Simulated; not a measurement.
Step 5 of a relaxation of a melt-quenched model of amorphous silicon nitride (Si$_{45}$N$_{60}$). It is a model cell: composition and starting density were chosen by hand, and all elements were melted together.

```yaml
crystal:
  lattice:
    - [10.56697, -0.21467, -0.02581]
    - [-0.21467, 10.47362, 0.07131]
    - [-0.02581, 0.07131, 10.92200]
  atoms:
    - { symbol: Si, position: [0.81129, 0.03798, 0.06831] }
    - { symbol: Si, position: [0.44222, 0.96536, 0.82284] }
    - { symbol: Si, position: [0.51671, 0.76584, 0.40679] }
    - { symbol: Si, position: [0.97745, 0.74638, 0.40642] }
    - { symbol: Si, position: [0.69061, 0.49956, 0.04591] }
    - { symbol: Si, position: [0.17415, 0.92636, 0.44175] }
    - { symbol: Si, position: [0.44729, 0.18476, 0.69553] }
    - { symbol: Si, position: [0.90050, 0.20856, 0.65296] }
    - { symbol: Si, position: [0.95728, 0.52003, 0.99474] }
    - { symbol: Si, position: [0.95783, 0.63775, 0.77577] }
    - { symbol: Si, position: [0.06840, 0.91013, 0.71391] }
    - { symbol: Si, position: [0.42845, 0.65488, 0.68343] }
    - { symbol: Si, position: [0.28382, 0.30093, 0.00786] }
    - { symbol: Si, position: [0.75301, 0.68819, 0.47059] }
    - { symbol: Si, position: [0.63974, 0.17234, 0.89371] }
    - { symbol: Si, position: [0.96682, 0.97757, 0.24462] }
    - { symbol: Si, position: [0.53501, 0.26368, 0.42696] }
    - { symbol: Si, position: [0.65603, 0.02275, 0.31370] }
    - { symbol: Si, position: [0.21469, 0.52873, 0.82398] }
    - { symbol: Si, position: [0.39253, 0.93509, 0.25347] }
    - { symbol: Si, position: [0.90274, 0.38083, 0.23208] }
    - { symbol: Si, position: [0.15644, 0.15722, 0.82241] }
    - { symbol: Si, position: [0.79507, 0.39977, 0.79500] }
    - { symbol: Si, position: [0.30876, 0.83973, 0.00431] }
    - { symbol: Si, position: [0.10073, 0.98988, 0.00065] }
    - { symbol: Si, position: [0.15143, 0.65987, 0.59661] }
    - { symbol: Si, position: [0.25293, 0.14638, 0.36024] }
    - { symbol: Si, position: [0.46859, 0.08263, 0.07785] }
    - { symbol: Si, position: [0.80382, 0.74570, 0.99460] }
    - { symbol: Si, position: [0.17185, 0.14976, 0.60790] }
    - { symbol: Si, position: [0.61555, 0.51787, 0.30015] }
    - { symbol: Si, position: [0.06840, 0.73467, 0.14009] }
    - { symbol: Si, position: [0.36084, 0.64288, 0.19122] }
    - { symbol: Si, position: [0.92891, 0.49660, 0.55393] }
    - { symbol: Si, position: [0.57450, 0.44093, 0.59207] }
    - { symbol: Si, position: [0.08339, 0.36565, 0.46464] }
    - { symbol: Si, position: [0.13265, 0.46488, 0.19557] }
    - { symbol: Si, position: [0.48815, 0.42109, 0.82687] }
    - { symbol: Si, position: [0.82637, 0.94699, 0.57889] }
    - { symbol: Si, position: [0.39798, 0.34722, 0.20398] }
    - { symbol: Si, position: [0.79142, 0.88518, 0.79956] }
    - { symbol: Si, position: [0.67828, 0.62771, 0.74388] }
    - { symbol: Si, position: [0.52448, 0.64999, 0.96440] }
    - { symbol: Si, position: [0.55123, 0.91023, 0.58960] }
    - { symbol: Si, position: [0.81708, 0.21136, 0.41721] }
    - { symbol: N, position: [0.10098, 0.03064, 0.33060] }
    - { symbol: N, position: [0.40391, 0.77139, 0.28968] }
    - { symbol: N, position: [0.81257, 0.71170, 0.82387] }
    - { symbol: N, position: [0.78991, 0.90614, 0.95828] }
    - { symbol: N, position: [0.65734, 0.17065, 0.38633] }
    - { symbol: N, position: [0.59400, 0.91643, 0.43323] }
    - { symbol: N, position: [0.14691, 0.98436, 0.58822] }
    - { symbol: N, position: [0.06445, 0.55456, 0.87560] }
    - { symbol: N, position: [0.44415, 0.49252, 0.67059] }
    - { symbol: N, position: [0.63763, 0.67240, 0.35529] }
    - { symbol: N, position: [0.33755, 0.97118, 0.10249] }
    - { symbol: N, position: [0.65195, 0.45730, 0.75160] }
    - { symbol: N, position: [0.53277, 0.01852, 0.21189] }
    - { symbol: N, position: [0.25096, 0.37409, 0.14657] }
    - { symbol: N, position: [0.69271, 0.90216, 0.67080] }
    - { symbol: N, position: [0.79403, 0.98925, 0.22953] }
    - { symbol: N, position: [0.52957, 0.04153, 0.93189] }
    - { symbol: N, position: [0.97836, 0.02860, 0.09115] }
    - { symbol: N, position: [0.54004, 0.69524, 0.80689] }
    - { symbol: N, position: [0.13572, 0.76070, 0.46266] }
    - { symbol: N, position: [0.88975, 0.50737, 0.70409] }
    - { symbol: N, position: [0.85334, 0.82897, 0.47573] }
    - { symbol: N, position: [0.33144, 0.86175, 0.85442] }
    - { symbol: N, position: [0.66975, 0.66942, 0.04286] }
    - { symbol: N, position: [0.09688, 0.50455, 0.55839] }
    - { symbol: N, position: [0.16768, 0.19300, 0.97016] }
    - { symbol: N, position: [0.60159, 0.42102, 0.43089] }
    - { symbol: N, position: [0.45664, 0.76708, 0.56294] }
    - { symbol: N, position: [0.81292, 0.46188, 0.94237] }
    - { symbol: N, position: [0.88876, 0.60197, 0.43900] }
    - { symbol: N, position: [0.99213, 0.80836, 0.25947] }
    - { symbol: N, position: [0.18715, 0.62367, 0.18418] }
    - { symbol: N, position: [0.67379, 0.62484, 0.59133] }
    - { symbol: N, position: [0.04690, 0.74290, 0.69130] }
    - { symbol: N, position: [0.47615, 0.02082, 0.67793] }
    - { symbol: N, position: [0.73298, 0.45955, 0.19796] }
    - { symbol: N, position: [0.26578, 0.63840, 0.71286] }
    - { symbol: N, position: [0.73481, 0.16462, 0.01428] }
    - { symbol: N, position: [0.42548, 0.24334, 0.07876] }
    - { symbol: N, position: [0.39358, 0.70212, 0.04300] }
    - { symbol: N, position: [0.91762, 0.33045, 0.52391] }
    - { symbol: N, position: [0.11354, 0.99628, 0.84456] }
    - { symbol: N, position: [0.05177, 0.42189, 0.32386] }
    - { symbol: N, position: [0.39433, 0.24926, 0.33333] }
    - { symbol: N, position: [0.93627, 0.67281, 0.05345] }
    - { symbol: N, position: [0.05501, 0.20462, 0.70184] }
    - { symbol: N, position: [0.32126, 0.99656, 0.38809] }
    - { symbol: N, position: [0.28561, 0.17681, 0.71972] }
    - { symbol: N, position: [0.14618, 0.83605, 0.03856] }
    - { symbol: N, position: [0.51771, 0.25724, 0.82495] }
    - { symbol: N, position: [0.99931, 0.42640, 0.10950] }
    - { symbol: N, position: [0.45803, 0.50828, 0.23189] }
    - { symbol: N, position: [0.18242, 0.23733, 0.47430] }
    - { symbol: N, position: [0.85257, 0.10272, 0.53482] }
    - { symbol: N, position: [0.51494, 0.27143, 0.58090] }
    - { symbol: N, position: [0.54262, 0.48318, 0.96947] }
    - { symbol: N, position: [0.88080, 0.23419, 0.28226] }
    - { symbol: N, position: [0.79517, 0.24119, 0.76533] }
    - { symbol: N, position: [0.91319, 0.94791, 0.71458] }
    - { symbol: N, position: [0.31266, 0.41994, 0.88331] }
```

The numbers are results of PBE, scalar-relativistic without spin-orbit coupling (plane waves to 420 eV, PAW), not measurements. Sampling: the zone centre alone; Fermi-Dirac width 0.02 eV; no spin polarisation.

**Question.** Give the forces on the atoms.

**Answer.** 
```json
[
 {"atom": "Si1", "Fx": "0.05", "Fy": "0.04", "Fz": "0.08"},
 {"atom": "Si2", "Fx": "0.05", "Fy": "-0.05", "Fz": "0.10"},
 {"atom": "Si3", "Fx": "-0.10", "Fy": "0.11", "Fz": "0.00"},
 {"atom": "Si4", "Fx": "-0.04", "Fy": "0.06", "Fz": "-0.12"},
 {"atom": "Si5", "Fx": "0.06", "Fy": "0.08", "Fz": "-0.04"},
 {"atom": "Si6", "Fx": "0.08", "Fy": "0.13", "Fz": "-0.10"},
 {"atom": "Si7", "Fx": "0.08", "Fy": "0.03", "Fz": "-0.01"},
 {"atom": "Si8", "Fx": "0.07", "Fy": "-0.24", "Fz": "-0.12"},
 {"atom": "Si9", "Fx": "-0.04", "Fy": "0.09", "Fz": "0.23"},
 {"atom": "Si10", "Fx": "-0.03", "Fy": "0.06", "Fz": "0.13"},
 {"atom": "Si11", "Fx": "0.01", "Fy": "0.27", "Fz": "0.20"},
 {"atom": "Si12", "Fx": "0.09", "Fy": "0.10", "Fz": "-0.11"},
 {"atom": "Si13", "Fx": "0.03", "Fy": "0.21", "Fz": "0.04"},
 {"atom": "Si14", "Fx": "-0.07", "Fy": "-0.12", "Fz": "-0.02"},
 {"atom": "Si15", "Fx": "0.17", "Fy": "-0.21", "Fz": "-0.02"},
 {"atom": "Si16", "Fx": "-0.14", "Fy": "0.18", "Fz": "-0.27"},
 {"atom": "Si17", "Fx": "0.06", "Fy": "-0.14", "Fz": "-0.11"},
 {"atom": "Si18", "Fx": "-0.06", "Fy": "-0.01", "Fz": "-0.15"},
 {"atom": "Si19", "Fx": "0.05", "Fy": "0.02", "Fz": "0.03"},
 {"atom": "Si20", "Fx": "0.03", "Fy": "0.06", "Fz": "0.07"},
 {"atom": "Si21", "Fx": "-0.26", "Fy": "-0.08", "Fz": "0.11"},
 {"atom": "Si22", "Fx": "-0.02", "Fy": "-0.16", "Fz": "-0.22"},
 {"atom": "Si23", "Fx": "0.02", "Fy": "-0.01", "Fz": "0.05"},
 {"atom": "Si24", "Fx": "-0.31", "Fy": "-0.17", "Fz": "0.14"},
 {"atom": "Si25", "Fx": "0.35", "Fy": "0.86", "Fz": "-0.34"},
 {"atom": "Si26", "Fx": "-0.02", "Fy": "0.15", "Fz": "-0.09"},
 {"atom": "Si27", "Fx": "-0.04", "Fy": "-0.06", "Fz": "-0.07"},
 {"atom": "Si28", "Fx": "0.03", "Fy": "-0.32", "Fz": "-0.08"},
 {"atom": "Si29", "Fx": "0.06", "Fy": "-0.09", "Fz": "0.09"},
 {"atom": "Si30", "Fx": "-0.08", "Fy": "0.11", "Fz": "-0.15"},
 {"atom": "Si31", "Fx": "-0.09", "Fy": "-0.08", "Fz": "0.04"},
 {"atom": "Si32", "Fx": "0.20", "Fy": "0.19", "Fz": "-0.16"},
 {"atom": "Si33", "Fx": "0.05", "Fy": "0.13", "Fz": "-0.03"},
 {"atom": "Si34", "Fx": "0.06", "Fy": "-0.09", "Fz": "0.00"},
 {"atom": "Si35", "Fx": "0.09", "Fy": "0.19", "Fz": "-0.17"},
 {"atom": "Si36", "Fx": "0.19", "Fy": "0.02", "Fz": "-0.06"},
 {"atom": "Si37", "Fx": "-0.03", "Fy": "0.02", "Fz": "0.03"},
 {"atom": "Si38", "Fx": "0.22", "Fy": "-0.21", "Fz": "-0.02"},
 {"atom": "Si39", "Fx": "0.04", "Fy": "-0.11", "Fz": "0.10"},
 {"atom": "Si40", "Fx": "0.03", "Fy": "0.02", "Fz": "0.10"},
 {"atom": "Si41", "Fx": "0.05", "Fy": "0.05", "Fz": "-0.06"},
 {"atom": "Si42", "Fx": "-0.10", "Fy": "0.16", "Fz": "0.02"},
 {"atom": "Si43", "Fx": "0.10", "Fy": "0.09", "Fz": "0.13"},
 {"atom": "Si44", "Fx": "-0.05", "Fy": "0.03", "Fz": "0.01"},
 {"atom": "Si45", "Fx": "0.27", "Fy": "0.16", "Fz": "0.11"},
 {"atom": "N46", "Fx": "-0.08", "Fy": "-0.08", "Fz": "-0.01"},
 {"atom": "N47", "Fx": "-0.01", "Fy": "-0.11", "Fz": "0.00"},
 {"atom": "N48", "Fx": "-0.01", "Fy": "-0.08", "Fz": "-0.01"},
 {"atom": "N49", "Fx": "0.07", "Fy": "0.06", "Fz": "0.03"},
 {"atom": "N50", "Fx": "0.05", "Fy": "-0.10", "Fz": "-0.01"},
 {"atom": "N51", "Fx": "-0.03", "Fy": "0.05", "Fz": "-0.02"},
 {"atom": "N52", "Fx": "-0.02", "Fy": "-0.08", "Fz": "-0.03"},
 {"atom": "N53", "Fx": "0.15", "Fy": "-0.06", "Fz": "-0.05"},
 {"atom": "N54", "Fx": "0.07", "Fy": "-0.07", "Fz": "0.08"},
 {"atom": "N55", "Fx": "0.08", "Fy": "0.06", "Fz": "0.11"},
 {"atom": "N56", "Fx": "0.26", "Fy": "0.14", "Fz": "-0.02"},
 {"atom": "N57", "Fx": "-0.11", "Fy": "-0.14", "Fz": "0.04"},
 {"atom": "N58", "Fx": "-0.08", "Fy": "0.20", "Fz": "0.07"},
 {"atom": "N59", "Fx": "-0.11", "Fy": "-0.10", "Fz": "0.01"},
 {"atom": "N60", "Fx": "0.00", "Fy": "-0.05", "Fz": "-0.09"},
 {"atom": "N61", "Fx": "-0.07", "Fy": "-0.01", "Fz": "0.11"},
 {"atom": "N62", "Fx": "-0.04", "Fy": "-0.01", "Fz": "-0.01"},
 {"atom": "N63", "Fx": "-0.24", "Fy": "-0.29", "Fz": "0.19"},
 {"atom": "N64", "Fx": "-0.10", "Fy": "-0.06", "Fz": "0.12"},
 {"atom": "N65", "Fx": "0.04", "Fy": "-0.10", "Fz": "0.05"},
 {"atom": "N66", "Fx": "-0.10", "Fy": "-0.12", "Fz": "0.00"},
 {"atom": "N67", "Fx": "-0.06", "Fy": "0.09", "Fz": "0.03"},
 {"atom": "N68", "Fx": "-0.03", "Fy": "0.05", "Fz": "-0.12"},
 {"atom": "N69", "Fx": "-0.10", "Fy": "-0.07", "Fz": "-0.01"},
 {"atom": "N70", "Fx": "0.06", "Fy": "0.11", "Fz": "0.07"},
 {"atom": "N71", "Fx": "0.35", "Fy": "-0.50", "Fz": "0.04"},
 {"atom": "N72", "Fx": "-0.08", "Fy": "0.09", "Fz": "-0.03"},
 {"atom": "N73", "Fx": "0.05", "Fy": "-0.17", "Fz": "0.03"},
 {"atom": "N74", "Fx": "0.00", "Fy": "0.01", "Fz": "-0.03"},
 {"atom": "N75", "Fx": "-0.02", "Fy": "-0.01", "Fz": "0.12"},
 {"atom": "N76", "Fx": "0.07", "Fy": "-0.13", "Fz": "0.16"},
 {"atom": "N77", "Fx": "-0.03", "Fy": "-0.13", "Fz": "0.05"},
 {"atom": "N78", "Fx": "0.22", "Fy": "-0.01", "Fz": "-0.24"},
 {"atom": "N79", "Fx": "0.09", "Fy": "-0.07", "Fz": "-0.07"},
 {"atom": "N80", "Fx": "0.05", "Fy": "0.02", "Fz": "0.24"},
 {"atom": "N81", "Fx": "0.03", "Fy": "0.03", "Fz": "-0.03"},
 {"atom": "N82", "Fx": "-0.17", "Fy": "0.00", "Fz": "0.10"},
 {"atom": "N83", "Fx": "0.01", "Fy": "0.11", "Fz": "-0.01"},
 {"atom": "N84", "Fx": "-0.13", "Fy": "-0.08", "Fz": "-0.04"},
 {"atom": "N85", "Fx": "0.00", "Fy": "-0.04", "Fz": "-0.05"},
 {"atom": "N86", "Fx": "-0.32", "Fy": "-0.02", "Fz": "-0.04"},
 {"atom": "N87", "Fx": "-0.19", "Fy": "-0.45", "Fz": "0.16"},
 {"atom": "N88", "Fx": "0.01", "Fy": "0.16", "Fz": "-0.02"},
 {"atom": "N89", "Fx": "0.01", "Fy": "0.10", "Fz": "0.01"},
 {"atom": "N90", "Fx": "-0.07", "Fy": "0.00", "Fz": "-0.09"},
 {"atom": "N91", "Fx": "0.01", "Fy": "0.18", "Fz": "0.21"},
 {"atom": "N92", "Fx": "0.04", "Fy": "-0.08", "Fz": "-0.04"},
 {"atom": "N93", "Fx": "-0.02", "Fy": "0.11", "Fz": "-0.06"},
 {"atom": "N94", "Fx": "-0.01", "Fy": "-0.07", "Fz": "0.20"},
 {"atom": "N95", "Fx": "-0.13", "Fy": "0.04", "Fz": "-0.05"},
 {"atom": "N96", "Fx": "0.11", "Fy": "-0.18", "Fz": "-0.18"},
 {"atom": "N97", "Fx": "0.00", "Fy": "-0.01", "Fz": "-0.03"},
 {"atom": "N98", "Fx": "-0.11", "Fy": "0.04", "Fz": "0.05"},
 {"atom": "N99", "Fx": "0.01", "Fy": "0.16", "Fz": "0.02"},
 {"atom": "N100", "Fx": "-0.04", "Fy": "0.06", "Fz": "0.08"},
 {"atom": "N101", "Fx": "-0.09", "Fy": "0.08", "Fz": "-0.12"},
 {"atom": "N102", "Fx": "0.01", "Fy": "-0.07", "Fz": "-0.14"},
 {"atom": "N103", "Fx": "-0.13", "Fy": "0.13", "Fz": "0.00"},
 {"atom": "N104", "Fx": "-0.02", "Fy": "0.12", "Fz": "-0.13"},
 {"atom": "N105", "Fx": "-0.22", "Fy": "-0.09", "Fz": "0.14"}
]
```
(forces in eV/Å)
